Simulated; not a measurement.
A structure of SiC 3C slid on a glide plane off equilibrium:

```
CELL_PARAMETERS angstrom
      3.09704     0.00000     0.00000
     -1.54852     2.68211     0.00000
      0.61941     0.00000    15.17233
ATOMIC_POSITIONS crystal
  Si 0.00000 0.00000 0.00000
  C  0.97500 0.00000 0.12500
  Si 0.30000 0.66667 0.16667
  C  0.27500 0.66667 0.29167
  Si 0.60000 0.33333 0.33333
  C  0.57500 0.33333 0.45833
  Si 0.90000 0.00000 0.50000
  C  0.87500 0.00000 0.62500
  Si 0.20000 0.66667 0.66667
  C  0.17500 0.66667 0.79167
  Si 0.50000 0.33333 0.83333
  C  0.47500 0.33333 0.95833
```

Method: PBE (plane waves to 420 eV, PAW). No spin–orbit coupling. Its k-point mesh 9×9×2, Fermi–Dirac width 0.01 eV.

Task: What forces act on the atoms (eV/Å, in the order given)?

Result: 
```tsv
atom	Fx	Fy	Fz
Si1	-13.390	-12.211	8.300
C2	-0.362	-0.228	0.001
Si3	0.074	-0.015	-0.082
C4	-0.047	-0.012	-0.012
Si5	0.006	0.003	0.011
C6	-0.006	-0.002	-0.011
Si7	0.002	0.001	0.010
C8	0.000	0.000	-0.010
Si9	0.003	0.004	0.018
C10	-0.014	0.010	-0.005
Si11	0.202	0.090	0.148
C12	13.533	12.361	-8.368
```
